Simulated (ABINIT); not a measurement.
Input and output of a self-consistent single point for K (Im-3m, 1 atom in the cell) (ABINIT).

Computed with PBEsol, norm-conserving pseudopotentials (PseudoDojo nc-sr-04 PBEsol standard) (plane waves; ABINIT 10.0.3).

```yaml
crystal:
  lattice:
    - [-2.69756, 2.69756, 2.69756]
    - [2.69756, -2.69756, 2.69756]
    - [2.69756, 2.69756, -2.69756]
  atoms:
    - { symbol: K, position: [0.00000, 0.00000, 0.00000] }
```

Reference input (self-consistent single point, DFT, PBEsol, plane waves, norm-conserving pseudopotentials (PseudoDojo nc-sr-04 PBEsol standard)): pseudos = [K.upf]; ecut = 37 Ha; ixc = -116133; occopt = 6; tsmear = 0.00999582 Ha; ngkpt = 6 6 6; nshiftk = 1; shiftk = 0 0 0; potentials = PseudoDojo nc-sr-04 PBEsol standard; nband = 10; kptopt = 1; nstep = 60. This run's input differs from it in these lines:

```diff
@@ -19,3 +19,3 @@
 kptopt 1
-ngkpt 6 6 6
+ngkpt 10 10 10
 nshiftk 1
```

Output, abridged:

```
--- !BeginCycle
solver: {iscf: 7, nstep: 60, nline: 4, wfoptalg: 0, }
tolerances: {tolvrs: 1.00E-10, }
...

     iter   Etot(hartree)      deltaE(h)  residm     vres2
 ETOT  1  -29.988665460301    -2.999E+01 4.222E-02 1.115E+00
 ETOT  2  -29.996451785584    -7.786E-03 7.106E-03 1.935E-01
 ETOT  3  -29.996472463328    -2.068E-05 1.400E-03 6.273E-03
 ETOT  4  -29.996473633352    -1.170E-06 1.055E-03 5.693E-05
 ETOT  5  -29.996473635801    -2.448E-09 2.965E-04 7.195E-06
 ETOT  6  -29.996473635957    -1.568E-10 2.679E-04 1.946E-07
 ETOT  7  -29.996473635959    -1.130E-12 9.101E-05 8.689E-09
 ETOT  8  -29.996473635961    -2.739E-12 1.275E-04 9.336E-10
 ETOT  9  -29.996473635957     4.409E-12 6.883E-05 5.851E-12
 At SCF step    9       vres2   =  5.85E-12 < tolvrs=  1.00E-10 =>converged.

 Cartesian components of stress tensor (hartree/bohr^3)
  sigma(1 1)=  1.06679274E-05  sigma(3 2)=  0.00000000E+00
  sigma(2 2)=  1.06679274E-05  sigma(3 1)=  0.00000000E+00
  sigma(3 3)=  1.06679274E-05  sigma(2 1)=  0.00000000E+00

 ----iterations are completed or convergence reached----

 reduced coordinates (array xred) for    1 atoms
       0.000000000000      0.000000000000      0.000000000000
 cartesian forces (eV/Angstrom) at end:
    1     -0.00000000000000    -0.00000000000000    -0.00000000000000
 frms,max,avg= 0.0000000E+00 0.0000000E+00   0.000E+00  0.000E+00  0.000E+00 e/A
 length scales=  8.829388153260  8.829388153260  8.829388153260 bohr
              =  4.672310976500  4.672310976500  4.672310976500 angstroms
   [... lines left out ...]
 Fermi (or HOMO) energy (eV) =   1.07091   Average Vxc (eV)=  -5.57786
   [... lines left out ...]
total_energy        : -2.99964736359570E+01
total_energy_eV     : -8.16245558554395E+02
band_energy         : -5.46496493951490E+00
...

-Cartesian components of stress tensor (GPa)         [Pressure= -3.1386E-01 GPa]
- sigma(1 1)=  3.13861207E-01  sigma(3 2)=  0.00000000E+00
- sigma(2 2)=  3.13861207E-01  sigma(3 1)=  0.00000000E+00
- sigma(3 3)=  3.13861207E-01  sigma(2 1)=  0.00000000E+00

 Calculation completed.
```

The run converged in 9 iterations. Against the reference run the free energy goes down by 9.0 meV/atom and the pressure hardly changes (-0.29 to -0.31 GPa).

The starting cell comes from a database of computed structures (which also holds hypothetical and non-ambient phases and stackings), without a prior relaxation at this level.

Cost on one core of a shared machine: roughly 60 s.
